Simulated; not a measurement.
```yaml
crystal:
  lattice:
    - [4.05412, 0.01338, 0.00000]
    - [0.01338, 4.05412, 0.00000]
    - [0.00000, 0.00000, 4.05412]
  atoms:
    - { symbol: K, position: [0.00000, 0.00000, 0.00000] }
    - { symbol: Mg, position: [0.50000, 0.50000, 0.50000] }
    - { symbol: F, position: [0.50000, 0.00000, 0.50000] }
    - { symbol: F, position: [0.00000, 0.50000, 0.50000] }
    - { symbol: F, position: [0.50000, 0.50000, 0.00000] }
```

No spin polarisation.

Level of theory: PBE (plane waves to 420 eV, PAW, spin-orbit coupling left out). k-mesh 8×8×8 (Γ-centred); smearing 0.05 eV (Fermi–Dirac).

Predict the stress (xx, yy, zz, yz, xz, xy; compression positive).

(0.01, 0.01, 0.01, 0.00, 0.00, -0.29) GPa.

What is the computed gap character?

Indirect, T → Γ.

Estimate the smallest direct gap.

7.27 eV.

The cells carry an imposed strain or load. Whether these cells are dynamically stable was not tested. The cell was made from KMgF3 in the cubic perovskite structure (space group Pm-3m, No. 221) by this change: tensor shear ε_xy = +0.33 %.

The program is an electronic-structure code.
